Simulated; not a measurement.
# BaMnO3: pressure series

Take BaMnO$_{3}$ in the cubic perovskite structure (space group Pm-3m, No. 221; ferromagnetic; a cell from a computed database, its experimental status unchecked) as the base.

```
BaMnO3
1.0
    3.88082     0.00000     0.00000
    0.00000     3.88082     0.00000
    0.00000     0.00000     3.88082
Ba Mn O
1 1 3
Direct
  0.50000   0.50000   0.50000
  0.00000   0.00000   0.00000
  0.50000   0.00000   0.00000
  0.00000   0.50000   0.00000
  0.00000   0.00000   0.50000
```

Cell and atoms are relaxed at each pressure.

Computed with PBEsol (plane waves to 420 eV, PAW, scalar-relativistic without spin-orbit coupling).

Two rows of this table had their results exchanged by mistake.

```tsv
pressure	volume per atom (Å³)	shortest distance (Å)	band gap
pressure −2 GPa	11.24	1.915	zero
pressure −1 GPa	11.76	1.944	zero
pressure 0.3 GPa	11.67	1.939	zero
pressure 0.7 GPa	11.64	1.938	zero
pressure 1.5 GPa	11.59	1.935	zero
pressure 3 GPa	11.50	1.930	zero
pressure 5 GPa	11.38	1.923	zero
pressure 7.5 GPa	11.83	1.948	zero
pressure 10 GPa	11.11	1.908	zero
```

### Question
Which two?

### Answer
The rows for pressure −2 GPa and pressure 7.5 GPa: the volume has to fall steadily with pressure, so 11.83 Å³ belongs to pressure −2 GPa and 11.24 Å³ to pressure 7.5 GPa.

Load acts through the strain it causes; cell and atoms are relaxed under it. Stability against distortions was not tested. No other phases were tried under pressure. No Hubbard U is applied and the magnetic state is the run's own (BaMnO3 ferromagnetic); small cells can't hold the antiferromagnetic order that many such compounds have, so gaps and moments can be off. Many cubic perovskites are stable only at high temperature; tilts and polar distortions were not tested.

The program is an electronic-structure code.
